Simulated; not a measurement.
The program is run on a (100) slab of Cl2 (cut from a parent of space group no. 64; 16 atoms in the cell), and the run fails. The aim is a self-consistent single point with DFT, PBE, plane waves, PAW files.

Cell that was meant: a = 4.1219 Å, b = 8.4167 Å, c = 21.7926 Å, α = 90.00°, β = 90.00°, γ = 90.00°.

Part of the input:

Input:
```yaml
  pseudopotentials: { paw: { folder: ./paw }, kind: paw }
scf:
  occupations: { method: cold, width: 0.01 Ry }
  max_iter: 3
output:
  forces: true
  eigenvalues: true
```

Log, with long lists cut:

```
SCF iter   1: F=—  HF=-17273.723874 eV  |F-HF|=—  |Δ(HF+E_count)|=         —  Δρ=3.72e-2  dr2=5.46e0  ethr=3.10e-3  ⟨swp⟩=15.0  Hψ=5577  notcnv=0
all-band conjugate gradients solve this SCF's bands
preconditioner: auto → Resta (q_TF=auto, 1.985 Å⁻¹)
SCF iter   2: F=—  HF=-17272.115228 eV  |F-HF|=—  |Δ(HF+E_count)|=    1.61e0  S|Δr|=    0.00e0  Δρ=1.76e-2  dr2=1.24e0  ethr=3.10e-3  ⟨swp⟩=14.8  Hψ=3650  notcnv=0
SCF iter   3: F=—  HF=-17271.693930 eV  |F-HF|=—  |Δ(HF+E_count)|=   4.21e-1  S|Δr|=    0.00e0  Δρ=1.24e-3  dr2=8.74e-3  ethr=1.11e-3  ⟨swp⟩=12.8  Hψ=3676  notcnv=0
Error: did not converge after 3 iterations: dr2 = 8.74e-3 (threshold 1.00e-7), under the density mixer `msr1`, which `scf.mixing.algorithm: auto` chose by the deck's other keys (type `scf.mixing.algorithm: msr1` to keep it); raise `scf.max_iter`, which need not help a stalled SCF, or adjust the mixing (`scf.mixing`) or, under a smearing, its width (`scf.occupations.width`, in either direction: another width is another result); this SCF holds its density and magnetisation to the symmetry operations that it keeps, and cannot end on a state that breaks one of them: if the state sought breaks one, re-run with `crystal.symmetry.detect: false`, without `crystal.symmetry.time_reversal: [...]
```

Task: Diagnose the run.

Result: The fault is an iteration limit that is too low. The loop is cut before its threshold is met, so whatever is printed at the end is not self-consistent. To fix it, raise the limit, or leave it to the default. The run ended unconverged after 3 iterations.

The sound input it was made from differs as follows (other fixes are possible):
```diff
-  max_iter: 3
```

With that input, the run converged in 7 iterations: free energy E − TS (on the zero of these files) -17271.6960 eV; top of the valence band (on the code's own zero) -2.43 eV; gap on the k-point mesh 2.28 eV; pressure averaged over the cell with its vacuum 0.83 GPa; largest force (vector length) 0.435 eV/Å (DFT, PBE, plane waves, PAW files).

On the sound input: the starting cell comes from a database of computed structures (which also holds hypothetical and non-ambient phases and stackings), without a prior relaxation at this level. The slab is cut from that crystal, and its faces are unrelaxed. Its lattice was rescaled in the plane by a random factor within 2.5 % of one. Spin polarisation is off, though cut faces can carry moments; a gap of a slab can lie between surface states.
